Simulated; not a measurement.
Base system: CsPbBr₃ in the cubic perovskite structure (space group Pm-3m, No. 221; a = 5.872 Å).

It is then changed as follows: a negative pressure, −2 GPa.

Levels (PAW): PBEsol (420 eV, without spin-orbit coupling); r2SCAN (500 eV, no spin-orbit coupling).

The geometry is relaxed with PBEsol.

| Item | Result |
|---|---|
| PBEsol pressure | -1.99 GPa |
| PBEsol lowest conduction level above the VBM at special points | R 1.86 eV; M 2.30 eV; X 2.69 eV; Γ 3.45 eV |
| PBEsol gap character | direct at R |

Task: How does going to r2SCAN change the pressure, lowest conduction level above the VBM at special points and gap character?

Result: The pressure increases by 0.43 GPa, from -1.99 GPa to -1.56 GPa; the lowest conduction level above the VBM at special points changes from R 1.86 eV; M 2.30 eV; X 2.69 eV; Γ 3.45 eV to R 2.35 eV; M 2.78 eV; X 3.16 eV; Γ 4.06 eV; the gap character stays direct at R.

Single points use the geometry relaxed with PBEsol. Their cutoffs differ, which shifts pressures a little. Spin-orbit coupling, missing from the scalar runs, can matter with Pb. Load acts through the strain it causes; cell and atoms are relaxed under it. No phonon test of stability was made. Many cubic perovskites are stable only at high temperature; tilts and polar distortions were not tested. This is not the structure that CsPbBr3 has at room temperature and ambient pressure.
